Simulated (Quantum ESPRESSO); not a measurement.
The steps of a band-structure calculation for a (100) slab of Be (cut from a parent of space group no. 194; 8 atoms in the cell) with Quantum ESPRESSO.

Computed with PBE, PSlibrary ultrasoft (PBE) pseudopotentials (plane waves; Quantum ESPRESSO 7.5).

Step 1 (scf):

```fortran
&control
   calculation = 'scf'
   prefix = 'scf'
   outdir = './tmp'
   pseudo_dir = './'
   tprnfor = .true.
   tstress = .true.
/
&system
   ibrav = 0
   nat = 8
   ntyp = 1
   ecutwfc = 40
   ecutrho = 240
   occupations = 'smearing'
   smearing = 'methfessel-paxton'
   degauss = 0.0147
   nbnd = 14
/
&electrons
   conv_thr = 1e-10
   mixing_beta = 0.3
/
ATOMIC_SPECIES
Be     9.0122  Be.pbe-n-rrkjus_psl.1.0.0.UPF
CELL_PARAMETERS angstrom
   2.3150580000     0.0000000000     0.0000000000
   0.0000000000     3.6534450000     0.0000000000
   0.0000000000     0.0000000000    22.5379000000
ATOMIC_POSITIONS crystal
Be    0.5000000000    0.7500000000    0.3549580000
Be    0.0000000000    0.2500000000    0.3839670000
Be    0.0000000000    0.7500000000    0.4419840000
Be    0.5000000000    0.2500000000    0.4709930000
Be    0.5000000000    0.7500000000    0.5290070000
Be    0.0000000000    0.2500000000    0.5580160000
Be    0.0000000000    0.7500000000    0.6160330000
Be    0.5000000000    0.2500000000    0.6450420000
K_POINTS automatic
16 10 1  0 0 0
```

Step 2 (bands):

```fortran
&control
   calculation = 'bands'
   prefix = 'scf'
   outdir = './tmp'
   pseudo_dir = './'
   verbosity = 'high'
/
&system
   ibrav = 0
   nat = 8
   ntyp = 1
   ecutwfc = 40
   ecutrho = 240
   occupations = 'smearing'
   smearing = 'methfessel-paxton'
   degauss = 0.0147
   nbnd = 18
/
&electrons
   conv_thr = 1e-10
   startingwfc = 'random'
   diago_thr_init = 1.0d-6
   diagonalization = 'cg'
/
ATOMIC_SPECIES
Be     9.0122  Be.pbe-n-rrkjus_psl.1.0.0.UPF
CELL_PARAMETERS angstrom
   2.3150580000     0.0000000000     0.0000000000
   0.0000000000     3.6534450000     0.0000000000
   0.0000000000     0.0000000000    22.5379000000
ATOMIC_POSITIONS crystal
Be    0.5000000000    0.7500000000    0.3549580000
Be    0.0000000000    0.2500000000    0.3839670000
Be    0.0000000000    0.7500000000    0.4419840000
Be    0.5000000000    0.2500000000    0.4709930000
Be    0.5000000000    0.7500000000    0.5290070000
Be    0.0000000000    0.2500000000    0.5580160000
Be    0.0000000000    0.7500000000    0.6160330000
Be    0.5000000000    0.2500000000    0.6450420000
K_POINTS crystal_b
6
  0.00000000   0.00000000   0.00000000  14  ! G
  0.50000000   0.00000000   0.00000000   9  ! X
  0.50000000   0.50000000   0.00000000  14  ! S
  0.00000000   0.50000000   0.00000000   9  ! Y
  0.00000000   0.00000000   0.00000000  16  ! G
  0.50000000   0.50000000   0.00000000   1  ! S
```

Step 3 (bands.x):

```fortran
&bands
   prefix = 'scf'
   outdir = './tmp'
   filband = 'bands.dat'
   lsym = .false.
/
```

Output of bands (abridged):

```
     Atomic positions and unit cell read from directory:
     ./tmp/scf.save/

     Message from routine setup:
     using ibrav=0 with symmetry is DISCOURAGED, use correct ibrav instead
     G-vector sticks info
     --------------------
     sticks:   dense  smooth     PW     G-vecs:    dense   smooth      PW
     Sum         575     383    119                80701    43997    7967

     bravais-lattice index     =            0
   [... lines left out ...]
     unit-cell volume          =    1286.3955 (a.u.)^3
   [... lines left out ...]
     number of k points=    63  Methfessel-Paxton smearing, width (Ry)=  0.0147
                       cart. coord. in units 2pi/alat
        k(    1) = (   0.0000000   0.0000000   0.0000000), wk =   0.0317460
        k(    2) = (   0.0357143   0.0000000   0.0000000), wk =   0.0317460
        k(    3) = (   0.0714286   0.0000000   0.0000000), wk =   0.0317460
   [... 60 lines left out ...]

     Dense  grid:    80701 G-vectors     FFT dimensions: (  24,  36, 216)

     Smooth grid:    43997 G-vectors     FFT dimensions: (  18,  30, 180)

     The potential is recalculated from file :
     ./tmp/scf.save/charge-density

     negative rho (up, down):  5.884E-06 0.000E+00

     Band Structure Calculation
     CG style diagonalization

     ethr =  1.00E-06,  avg # of iterations = 49.2

     End of band structure calculation

          k = 0.0000 0.0000 0.0000 (  5505 PWs)   bands (ev):

   -10.6715  -9.4107  -7.5320  -4.7914  -3.8969  -3.1550  -2.4275  -0.2752
    -0.2659   0.9179   1.1108   2.2603   3.2021   3.4131   4.1634   4.5611
     5.3992   6.2388

          k = 0.0357 0.0000 0.0000 (  5509 PWs)   bands (ev):

   -10.6448  -9.3838  -7.5046  -4.7649  -3.8624  -3.1229  -2.3932  -0.2423
    -0.2319   0.9279   1.1317   2.2942   3.2246   3.4339   4.1940   4.5754
     5.4200   6.2560

   [... 61 blocks of this kind left out ...]
```

Output of bands.x (abridged):

```
     Reading xml data from directory:

     ./tmp/scf.save/

     G-vector sticks info
     --------------------
     sticks:   dense  smooth     PW     G-vecs:    dense   smooth      PW
     Sum         575     383    119                80701    43997    7967

     negative rho (up, down):  5.884E-06 0.000E+00
     Reading collected, re-writing distributed wavefunctions
     high-symmetry point:  0.0000 0.0000 0.0000   x coordinate   0.0000
     high-symmetry point:  0.5000 0.0000 0.0000   x coordinate   0.5000
     high-symmetry point:  0.5000 0.3168 0.0000   x coordinate   0.8168
     high-symmetry point:  0.0000 0.3168 0.0000   x coordinate   1.3168
     high-symmetry point:  0.0000 0.0000 0.0000   x coordinate   1.6337
     high-symmetry point:  0.5000 0.3168 0.0000   x coordinate   2.2256

     Plottable bands (eV) written to file bands.dat.gnu
     Bands written to file bands.dat

   JOB DONE.
```

The starting cell comes from a database of computed structures (which also holds hypothetical and non-ambient phases and stackings), without a prior relaxation at this level. The slab is cut from that crystal, and its faces are unrelaxed. Its lattice was rescaled in the plane by a random factor within 2.5 % of one.
